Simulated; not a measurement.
A structure of fcc Cu (0 0 1) on tetragonal ZrO2 (0 0 1) (film strained to the substrate, faces as cut) off equilibrium:

```
CELL_PARAMETERS angstrom
      3.62105     0.00000    -0.04120
      0.00000     3.62105    -0.06652
     -0.32037    -2.02022    25.97898
ATOMIC_POSITIONS crystal
  Zr 0.44817 0.52176 0.08632
  Zr 0.99578 0.09241 0.18959
  O  0.94056 0.37175 0.05173
  O  0.94904 0.56833 0.15128
  O  0.43175 0.73231 0.00384
  O  0.43835 0.04380 0.12412
  Zr 0.51038 0.63447 0.29346
  Zr 0.01449 0.20294 0.39714
  O  0.00344 0.65627 0.25417
  O  0.01959 0.68045 0.35766
  O  0.49760 0.14428 0.22869
  O  0.51951 0.16641 0.33266
  Zr 0.53802 0.83479 0.50132
  O  0.03411 0.78059 0.46317
  O  0.30946 0.88831 0.58521
  O  0.52307 0.24602 0.43540
  O  0.67976 0.35436 0.53522
  Cu 0.86529 0.47264 0.68996
  Cu 0.36512 0.97631 0.69035
  Cu 0.35298 0.40630 0.60943
  Cu 0.83460 0.92006 0.62189
  Cu 0.89707 0.58090 0.82912
  Cu 0.39639 0.08154 0.82949
  Cu 0.38035 0.52814 0.75988
  Cu 0.87985 0.02717 0.75965
  Cu 0.92748 0.68429 0.97922
  Cu 0.42516 0.19149 0.96667
  Cu 0.41106 0.63234 0.89855
  Cu 0.91156 0.13127 0.89890
```

Computed with PBE (plane waves to 420 eV, PAW). Scalar-relativistic, without spin–orbit coupling; the runs are not spin-polarised. Its k-point mesh 9×9×1, Fermi–Dirac width 0.05 eV.

Question: What forces act on the atoms (eV/Å, in the order given), and what is the pressure?

Answer: 
```tsv
atom	Fx	Fy	Fz
Zr1	-0.016	-0.258	0.462
Zr2	-0.070	0.047	0.256
O3	-0.025	0.230	0.115
O4	0.055	0.066	0.097
O5	0.010	0.112	0.166
O6	0.056	-0.086	-0.318
Zr7	0.016	0.041	0.009
Zr8	0.016	0.030	-0.220
O9	0.023	-0.075	0.189
O10	-0.003	0.004	0.260
O11	-0.022	-0.036	-0.235
O12	-0.014	0.005	-0.162
Zr13	0.301	0.001	-0.540
O14	0.080	0.110	0.320
O15	-0.087	0.046	-0.236
O16	-0.022	-0.050	-0.061
O17	-0.279	-0.076	-0.139
Cu18	0.041	0.023	-0.201
Cu19	-0.080	-0.023	0.090
Cu20	-0.149	0.022	0.099
Cu21	0.226	0.006	0.278
Cu22	-0.026	-0.027	-0.004
Cu23	-0.002	-0.012	0.075
Cu24	0.014	0.004	0.006
Cu25	0.011	0.001	-0.116
Cu26	-0.024	0.097	-0.084
Cu27	-0.017	-0.202	-0.232
Cu28	-0.007	0.031	-0.035
Cu29	-0.009	-0.031	0.158
```

Pressure: 0.53 GPa.
